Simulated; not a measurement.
Consider the following.

```yaml
crystal:
  lattice:
    - [4.15514, 0.00000, 0.00000]
    - [0.00000, 4.15514, 0.00000]
    - [0.00000, 0.00000, 4.15514]
  atoms:
    - { symbol: Ba, position: [0.50000, 0.50000, 0.50000] }
    - { symbol: Hf, position: [0.00000, 0.00000, 0.00000] }
    - { symbol: O, position: [0.00000, 0.50000, 0.00000] }
    - { symbol: O, position: [0.50000, 0.00000, 0.00000] }
    - { symbol: O, position: [0.00000, 0.00000, 0.50000] }
```

A single point on BaHfO3 with a change (pressure 0.3 GPa), its geometry relaxed under that load with PBEsol without spin-orbit coupling.

Calculations: unnamed code, PBEsol, PAW, cutoff 420 eV, with spin-orbit coupling. Γ-centred 8×8×8 mesh, Fermi–Dirac width 0.05 eV.

**Question.** Predict the width of the top valence band, band gap, electron mass and pressure.

**Answer.** The width of the top valence band is 0.80 eV and the band gap comes out as 3.50 eV. The electron mass (degenerate bands, along [100]) comes out as 0.33, 0.76 mₑ (at Γ) and the pressure comes out as 0.13 GPa.

Single points use the geometry relaxed with PBEsol. Load acts through the strain it causes; cell and atoms are relaxed under it. Masses are band curvatures over ±0.01 Å⁻¹ around the edge. Whether these cells are dynamically stable was not tested. The cell was made from BaHfO$_{3}$ in the cubic perovskite structure (space group Pm-3m, No. 221) by this change: pressure 0.3 GPa.
